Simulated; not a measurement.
# AlAs in the zinc blende structure (space group F-43m, No. 216)

AlAs is modelled in the cubic space group F-43m (No. 216), the zinc blende structure, Pearson symbol cF8. Cell: a = b = c = 5.6780 Å, α = β = γ = 90.00°. As on 4c is coordinated by 4 Al at 2.459 Å (tetrahedral). Al on 4a is surrounded by 4 As at 2.459 Å (tetrahedral). (Neighbours: up to the widest gap in distance over summed covalent radii, below 1.35, at either atom; cation-cation and far metal-metal contacts left out.)
(The calculation used a cell of 2 atoms; values per cell refer to that cell.)

Method: r2SCAN, no SOC. Settings: 10×10×10 k-points, 0.05 eV Fermi–Dirac smearing.

| Property | Value |
|---|---|
| Volume per atom | 22.88 Å³ |
| Density | 3.70 g/cm³ |
| Band gap | 1.82 eV, indirect, Γ → X |
| Electron mass | 0.82 mₑ along k, 0.24 mₑ across |
| Hole mass (degenerate bands, along [100]) | 0.14, 0.48, 0.48 mₑ |
| Lowest conduction-band minima above the VBM | X along ⟨100⟩ 1.82 eV; L along ⟨111⟩ 2.62 eV; Γ 2.63 eV |
| Total energy | -2703.122 eV/atom (σ→0; compares only within this code and set-up) |

Masses are band curvatures over ±0.01 Å⁻¹ around the edge. Along k means along the line from Γ to the band edge. Whether these cells are dynamically stable was not tested.
